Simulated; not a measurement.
Take NaYS2 (space group R-3m, No. 166; a = 3.9843 Å, c = 20.0450 Å (hexagonal axes); a model cell) as the base. Axes: x lies along a and z along c of the hexagonal cell.

Structures relaxed with plane-wave PAW DFT at the PBE level (unnamed code 420 eV), scalar-relativistic without spin-orbit coupling.

Base:

Simulated powder pattern, Co Kα, λ = 1.79026 Å (kinematic, ideal powder, no thermal factors, no anomalous dispersion; the 14 strongest lines at most, above 2 %, up to 2θ = 90°):

| 2θ (°) | I/Imax (%) | hkl |
|---|---|---|
| 15.40 | 49 | (003) |
| 30.52 | 19 | (101) |
| 31.85 | 9.6 | (012) |
| 36.72 | 100 | (104) |
| 40.03 | 5.9 | (015) |
| 47.93 | 11 | (107) |
| 52.40 | 33 | (018) |
| 53.40 | 33 | (110) |
| 55.92 | 11 | (113) |
| 64.81 | 5.4 | (0 0 12) |
| 66.56 | 17 | (024) |
| 67.49 | 5.2 | (0 1 11) |
| 78.09 | 10 | (208) |
| 88.75 | 14 | (1 1 12) |

One thing is altered: tensile biaxial strain of 3.03 % in the plane normal to [001], as in epitaxy on a mismatched substrate; the out-of-plane cell vector and the atoms relax.

Problem. Where do the lines fall after the change?

Solution. 
Simulated powder pattern, Co Kα, λ = 1.79026 Å (kinematic, ideal powder, no thermal factors, no anomalous dispersion; the 14 strongest lines at most, above 2 %, up to 2θ = 90°):

```csv
2θ (°),I/Imax (%),hkl
15.72,47,(003)
29.65,20,(101)
31.06,9.8,(012)
36.22,100,(104)
39.71,5.4,(015)
47.96,11,(107)
51.71,36,(110)
52.61,32,(018)
54.39,11,(113)
64.76,17,(024)
68.26,5.2,(0 1 11)
76.89,10,(208)
87.37,16,(214)
88.78,14,(1 1 12)
```

The indices refer to the base's conventional cell; one index is shown for lines that coincide.

Stability against distortions was not tested.
